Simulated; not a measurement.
Start of a relaxation of Ir-slab on AlN(0001), H below, bare-slab (a run towards one local minimum of the spacing) (layers strained to one cell):

```yaml
crystal:
  lattice:
    - [5.35106, 0.00000, 0.00000]
    - [-2.67553, 4.63415, 0.00000]
    - [0.00000, 0.00000, 34.13300]
  atoms:
    - { symbol: N, position: [0.33333, 0.33333, 0.29444] }
    - { symbol: N, position: [0.66667, 0.00000, 0.29444] }
    - { symbol: N, position: [0.00000, 0.66667, 0.29444] }
    - { symbol: Al, position: [0.33333, 0.00000, 0.31672] }
    - { symbol: Al, position: [0.66667, 0.66667, 0.31672] }
    - { symbol: Al, position: [0.00000, 0.33333, 0.31672] }
    - { symbol: N, position: [0.33333, 0.00000, 0.37385] }
    - { symbol: N, position: [0.66667, 0.66667, 0.37385] }
    - { symbol: N, position: [0.00000, 0.33333, 0.37385] }
    - { symbol: Al, position: [0.33333, 0.33333, 0.39613] }
    - { symbol: Al, position: [0.66667, 0.00000, 0.39613] }
    - { symbol: Al, position: [0.00000, 0.66667, 0.39613] }
    - { symbol: N, position: [0.33333, 0.33333, 0.45326] }
    - { symbol: N, position: [0.66667, 0.00000, 0.45326] }
    - { symbol: N, position: [0.00000, 0.66667, 0.45326] }
    - { symbol: Al, position: [0.33333, 0.00000, 0.47555] }
    - { symbol: Al, position: [0.66667, 0.66667, 0.47555] }
    - { symbol: Al, position: [0.00000, 0.33333, 0.47555] }
    - { symbol: H, position: [0.33333, 0.33333, 0.26367] }
    - { symbol: H, position: [0.66667, 0.00000, 0.26367] }
    - { symbol: H, position: [0.00000, 0.66667, 0.26367] }
    - { symbol: Ir, position: [0.00000, 0.00000, 0.54146] }
    - { symbol: Ir, position: [0.00000, 0.50000, 0.54146] }
    - { symbol: Ir, position: [0.50000, 0.00000, 0.54146] }
    - { symbol: Ir, position: [0.50000, 0.50000, 0.54146] }
    - { symbol: Ir, position: [0.83333, 0.66667, 0.60642] }
    - { symbol: Ir, position: [0.83333, 0.16667, 0.60642] }
    - { symbol: Ir, position: [0.33333, 0.66667, 0.60642] }
    - { symbol: Ir, position: [0.33333, 0.16667, 0.60642] }
    - { symbol: Ir, position: [0.66667, 0.83333, 0.67137] }
    - { symbol: Ir, position: [0.66667, 0.33333, 0.67137] }
    - { symbol: Ir, position: [0.16667, 0.83333, 0.67137] }
    - { symbol: Ir, position: [0.16667, 0.33333, 0.67137] }
    - { symbol: Ir, position: [0.00000, 0.00000, 0.73632] }
    - { symbol: Ir, position: [0.00000, 0.50000, 0.73632] }
    - { symbol: Ir, position: [0.50000, 0.00000, 0.73632] }
    - { symbol: Ir, position: [0.50000, 0.50000, 0.73632] }
```

These are PBE+D3(BJ) (plane waves to 420 eV, PAW) values and carry that method's errors. Scalar-relativistic, without spin–orbit coupling. Its k-point mesh 7×7×1, Fermi–Dirac width 0.05 eV. A dipole correction is on.

Held fixed: the whole cell; x and y of atoms 30, 31, 32, 33, 34, 35, 36, 37 are held; free forces relaxed under 0.02 eV/Å.

**Question.** What does it relax into, and how much energy is released?

**Answer.** The energy falls by 1.271 eV, and the end has space group P3, which the start had and the run cannot lower; the largest move of an atom within the cell is 0.243 Å (H21).

```yaml
crystal:
  lattice:
    - [5.35106, 0.00000, 0.00000]
    - [-2.67553, 4.63415, 0.00000]
    - [0.00000, 0.00000, 34.13300]
  atoms:
    - { symbol: N, position: [0.33336, 0.33336, 0.30095] }
    - { symbol: N, position: [0.66664, 0.00000, 0.30095] }
    - { symbol: N, position: [0.00000, 0.66664, 0.30095] }
    - { symbol: Al, position: [0.33329, 0.00000, 0.32032] }
    - { symbol: Al, position: [0.66671, 0.66671, 0.32032] }
    - { symbol: Al, position: [0.00000, 0.33329, 0.32032] }
    - { symbol: N, position: [0.33318, 0.00001, 0.37408] }
    - { symbol: N, position: [0.66683, 0.66682, 0.37408] }
    - { symbol: N, position: [0.99999, 0.33317, 0.37408] }
    - { symbol: Al, position: [0.33378, 0.33379, 0.39500] }
    - { symbol: Al, position: [0.66621, 0.99999, 0.39500] }
    - { symbol: Al, position: [0.00001, 0.66622, 0.39500] }
    - { symbol: N, position: [0.33571, 0.33573, 0.44873] }
    - { symbol: N, position: [0.66427, 0.99998, 0.44873] }
    - { symbol: N, position: [0.00002, 0.66429, 0.44873] }
    - { symbol: Al, position: [0.32647, 0.00008, 0.47055] }
    - { symbol: Al, position: [0.67361, 0.67353, 0.47055] }
    - { symbol: Al, position: [0.99992, 0.32639, 0.47055] }
    - { symbol: H, position: [0.33338, 0.33338, 0.27078] }
    - { symbol: H, position: [0.66662, 0.00000, 0.27078] }
    - { symbol: H, position: [0.00000, 0.66662, 0.27078] }
    - { symbol: Ir, position: [0.00000, 0.00000, 0.53733] }
    - { symbol: Ir, position: [0.00075, 0.49854, 0.54003] }
    - { symbol: Ir, position: [0.49779, 0.99925, 0.54003] }
    - { symbol: Ir, position: [0.50146, 0.50221, 0.54003] }
    - { symbol: Ir, position: [0.83240, 0.66755, 0.60522] }
    - { symbol: Ir, position: [0.83514, 0.16760, 0.60522] }
    - { symbol: Ir, position: [0.33333, 0.66667, 0.60571] }
    - { symbol: Ir, position: [0.33245, 0.16486, 0.60522] }
    - { symbol: Ir, position: [0.66667, 0.83333, 0.67063] }
    - { symbol: Ir, position: [0.66667, 0.33333, 0.67045] }
    - { symbol: Ir, position: [0.16667, 0.83333, 0.67063] }
    - { symbol: Ir, position: [0.16667, 0.33333, 0.67063] }
    - { symbol: Ir, position: [0.00000, 0.00000, 0.73524] }
    - { symbol: Ir, position: [0.00000, 0.50000, 0.73517] }
    - { symbol: Ir, position: [0.50000, 0.00000, 0.73517] }
    - { symbol: Ir, position: [0.50000, 0.50000, 0.73517] }
```
